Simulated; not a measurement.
SiS2 (Ibam, No. 72) was calculated with PBE0 (PAW).

Run with plane-wave cutoff 500 eV, 6×6×6 k mesh, gaussian smearing 0.02 eV, scalar-relativistic PAW data made under PBE.

Cell (relaxed with r²SCAN):

```xyz
6
Lattice="-2.8992 4.9524 2.7727 2.8992 -4.9524 2.7727 2.8992 4.9524 -2.7727" Properties=species:S:1:pos:R:3 pbc="T T T"
Si     0.0000     0.0000     4.1591
Si     0.0000     0.0000     1.3864
S      1.7402     3.8172     2.7727
S      1.1591     1.1352     0.0000
S      1.7402     6.0877     0.0000
S      1.1591    -1.1352     2.7727
```

Estimate the band gap that the calculation returns.


band gap: 4.84 eV (on the SCF k mesh)

Note: cell and atoms aren't relaxed at this level (largest force component 0.13 eV/Å).

Computed values are for the static lattice.

Cost on a shared machine: around 15 core-minutes (rough).

The program is a first-principles code.
